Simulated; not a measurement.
Here is the system:

```
CELL_PARAMETERS angstrom
      4.01340     0.00000     0.00000
     -2.00670     3.47570     0.00000
      2.00670    -1.15857     3.27692
ATOMIC_POSITIONS crystal
  Al 0.00000 0.00000 0.00000
  As 0.75000 0.25000 0.75000
```

Space group of this cell: F-43m, zinc blende. The cell is taken as given.

Calculation: PBEsol (plane waves, PAW).

The current runs along the normal of the first two printed vectors; no spin-orbit coupling. Scaled by the factor s: the length along the current (ions clamped). Meshes 10×10×10 and 12×12 across the current in all rows.

```json
[
 {"s": "0.97", "mean pressure (GPa)": "2.4", "band gap (eV)": "1.21"},
 {"s": "1.00", "mean pressure (GPa)": "0.0", "band gap (eV)": "1.34"},
 {"s": "1.03", "mean pressure (GPa)": "-2.0", "band gap (eV)": "?"}
]
```

Task: Take the slope of the band gap against ln s from the two given rows, extrapolate to s = 1.03, and say what the run there gives.

Result: Slope = (1.21 − 1.34) / ln 0.97 = 4.27 eV. The line gives 1.34 + (4.27) × ln 1.03 = 1.47 eV. The run gives 1.35 eV, about 0.12 eV under the line: the gap hardly changes from s = 1.00, so practically the whole predicted step is missing.
